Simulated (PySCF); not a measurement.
PySCF 2.14.0, MP2 (frozen core)/cc-pvdz: Ge(Vi)3(NMe2) (C=[CH][Ge]([CH]=C)([CH]=C)[N](C)C), 25 atoms. The geometry is a generated start, not checked to be a minimum at this level.

```
Property                                              Result
-------------------------------  ---------------------------
task                                                     mp2
basis                                                cc-pvdz
two-electron scheme              exact four-centre integrals
frozen core                                             true
mf.init_guess                                minao (default)
mf.DIIS                                      CDIIS (default)
mf.diis_space                                    8 (default)
mf.conv_tol                                  1e-09 (default)
basis functions (reference run)                          228
```

On 4 threads, 1 BLAS thread. Build: conda-forge: OpenMP (GNU), OpenBLAS with its own threads, libcint, Libxc. One run each, on a shared machine, so no times are given.

Values of mol.max_memory tried: 8000 MB, 4000 MB, 2000 MB, 1000 MB, 500 MB, 300 MB, 200 MB.

Task: Which of these memory settings still run, and by which path?

Result: It runs down to 200 MB, the lowest tried, with the same result. At 8000 MB: SCF integrals in memory, transformation in memory. From 2000 MB down: direct SCF, transformation through a file.

```tsv
mol.max_memory	path	peak memory
8000 MB	SCF integrals in memory, transformation in memory	3.8 GiB
4000 MB	SCF integrals in memory, transformation in memory	3.8 GiB
2000 MB	direct SCF, transformation through a file	1.7 GiB
1000 MB	direct SCF, transformation through a file	1.7 GiB
500 MB	direct SCF, transformation through a file	1.7 GiB
300 MB	direct SCF, transformation through a file	1.7 GiB
200 MB	direct SCF, transformation through a file	1.7 GiB
```

Peak memory is the kernel's count for the largest process, libraries included and scratch files not. The peak passes the setting at 4000 MB, 1000 MB, 500 MB, 300 MB, 200 MB: it is no hard cap. MP2's transformation through a file may take 2000 MB even at lower settings.
